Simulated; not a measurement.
Fermi-surface figures of metals: compounds that share space group P6_3/mmc and stoichiometry, the program with r2SCAN, rigid bands; geometry: cell and atoms relaxed with PBEsol.

```tsv
Compound	volume per atom (Å³)	density of states at the Fermi level per atom	Drude plasma energy	root-mean-square Fermi velocity
Cd	21.2	0.21 states/eV	8.1 eV	15.8 ×10⁵ m/s
Zn	14.5	(withheld)	9.2 eV	(withheld)
Zr	22.5	0.75 states/eV	4.2 eV	4.5 ×10⁵ m/s
Hf	21.6	0.59 states/eV	(withheld)	5.2 ×10⁵ m/s
Ru	13.3	0.76 states/eV	9.1 eV	7.5 ×10⁵ m/s
Os	13.9	0.57 states/eV	8.7 eV	8.4 ×10⁵ m/s
```

Problem. Complete the blanks.

Solution. 
- Zn, density of states at the Fermi level per atom: 0.190 states/eV
- Zn, root-mean-square Fermi velocity: 15.7 ×10⁵ m/s
- Hf, Drude plasma energy: 4.4 eV

Metals at this level; values at 300 K, both spins, means over directions. As a rough test of the mesh, the Fermi surface's area from every second k point differs by up to 8 %. Spin-orbit coupling is left out.

The missing spin-orbit coupling matters most for Hf (P6_3/mmc), Os (P6_3/mmc).
